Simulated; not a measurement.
## Point defect K_Cs in orthorhombic CsPbBr3

Level of theory: PBE, PAW (plane waves to 420 eV). Cell: 80 sites, 2×1×2 repeats of a cell of 20 atoms; final energies on a 1×2×1 shifted mesh. Site at the start: the Cs site. No image correction is given for the charged cells, since their carriers sit in the host's bands. Host gap at this level: 2.12 eV. Spin–orbit coupling is left out, which matters for these heavy elements. Each state is the lowest found from its start.

Charges with a result: +1, 0, −1.

| charge | moment (μB) | point group | largest move off a lattice site (Å) | image correction with alignment (eV) |
|---|---|---|---|---|
| +1* | quenched | – | 0.24 | – |
| 0 | not spin-polarised | Cs | 0.24 | 0.00 |
| −1* | 1.0 | Cs | 0.28 | – |

* At this level the carrier isn't localised at the defect: at charge +1 holes occupy the valence band; at charge −1 electrons occupy the conduction band. Such a state is shallow or no state of the defect, and this cell gives it no level.

Point groups are those of the whole cell at tolerances of 0.03 and 0.1 Å ("near" where only the looser one holds); none is given for unsettled states.

Starting moments that weren't kept: charge +1 began with 1 μB and ended with 0.0.

Flagged in the runs: a host whose relaxation on this sampling wasn't shown to rest, a strain field that reaches the edge of the cell.

All states together cost roughly 2.1 core-hours.
